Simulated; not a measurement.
Results of LDA (PAW) for AlPO4 (I-4, No. 82; cell taken from a computed entry).

Settings: plane-wave cutoff 520 eV, 10×10×10 k mesh, scalar-relativistic PAW data made under PBE.

Computed at the level's own relaxed cell.

Hill averages of the elastic tensor: K = 18.1 GPa, G = 20.2 GPa. Volume 15.145 Å³/atom, mean atomic mass 20.325 u.

### Question
Work out the density, the sound velocities of a polycrystal and the elastic Debye temperature at this level.

### Answer
ρ = 1.66054 × 20.325/15.145 = 2.228 g/cm³. v_l = √[(K + 4G/3)/ρ] = 4.496 km/s and v_t = √(G/ρ) = 3.011 km/s. The mean follows from 3/v_m³ = 1/v_l³ + 2/v_t³: v_m = 3.290 km/s. Θ_D = (ħ/k_B) v_m (6π²/V)^(1/3) = 76.38 K Å s/km × 3.290 × 1.5754 Å⁻¹ = 396 K, counting all atoms of the cell.

Note: the relaxation could not lower the start's symmetry, so the cell can be a saddle point above a distorted one.
